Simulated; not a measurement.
Troubleshooting the program: a failed run on a sheet of TaS2 (3 atoms in the cell). The aim is a self-consistent single point with DFT, LDA (PW92), plane waves, default PAW files made with PBE.

Cell that was meant: a = 3.5796 Å, b = 3.5796 Å, c = 16.9203 Å, α = 90.00°, β = 90.00°, γ = 120.00°.

Part of the input:

Input:
```yaml
  mp_grid:
    grid: [11, 11, 1]
hamiltonian:
  xc: scan
  pseudopotentials:
    kind: paw
scf:
```

Output, abridged:

```
Error: YAML parse error: error: line 15 column 7: hamiltonian.xc: unknown variant `scan`, expected one of `lda`, `lda-pw`, `pw92`, `pbe`, `pbesol`, `rpbe`, `revpbe`, `blyp`, `pbe0`, `revpbe0`, `b3lyp`, `b3lyp5`, `hse06`, `wpbeh`, `hiss`, `lc_wpbe`, `cam_b3lyp`, `hf`, `r2scan`, `r2scanh`, `r2scan0`, `r2scan50`
  --> <input>:15:7
   |
13 |     grid: [11, 11, 1]
14 | hamiltonian:
15 |   xc: scan
   |       ^ hamiltonian.xc: unknown variant `scan`, expected one of `lda`, `lda-pw`, `pw92`, `pbe`, `pbesol`, `rpbe`, `revpbe`, `blyp`, `pbe0`, `revpbe0`, [...]
16 |   pseudopotentials:
17 |     kind: paw
   |
```

**Question.** Read the log: what does the program object to, and what is the fix?

**Answer.** The fault is a value that the program does not know. The key takes a closed list of words, and names differ between codes. To fix it, use one of the words that the key accepts. The program stopped before any SCF iteration.

The sound input it was made from differs as follows (other fixes are possible):
```diff
-  xc: scan
+  xc: lda
```

With that input, the run converged in 7 iterations: free energy E − TS (on the zero of these files) -11424.3519 eV; Fermi level (on the code's own zero) -0.61 eV; pressure averaged over the cell with its vacuum -4.32 GPa; largest force (vector length) 0.782 eV/Å (DFT, LDA (PW92), plane waves, default PAW files made with PBE).

On the sound input: the starting cell was generated: these elements placed on a structure prototype, without a prior relaxation; it need not be a known phase or ordering of this composition. Its lattice was rescaled in the plane by a random factor within 2.5 % of one. Spin polarisation is off; with an odd number of electrons in the cell that forces a metal, and a magnetic state may lie lower.
